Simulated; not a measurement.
Start from LaAlO$_{3}$ in the cubic perovskite structure (space group Pm-3m, No. 221; a = 3.812 Å). Axes: x, y, z lie along the cube axes.

Level of theory: plane-wave PAW DFT at the PBE level (unnamed code 420 eV), no spin-orbit coupling, earlier PAW set.

Perturbation: compressive biaxial strain of 4.74 % in the plane normal to [111], as in epitaxy on a mismatched substrate; the out-of-plane cell vector and the atoms relax.

Question: What does the calculation give for the valence-band top at Γ, in-plane stress and energy relative to the base after the change?

Answer: The valence-band top at Γ (three highest levels, from the VBM) is 0.00, 0.00, -0.76 eV; the mean in-plane stress (compression positive) comes out as +25.7 GPa; the energy increases by 77 meV/atom.

The levels and masses belong to the bands next to the band gap. Whether these cells are dynamically stable was not tested. Many cubic perovskites are stable only at high temperature; tilts and polar distortions were not tested.
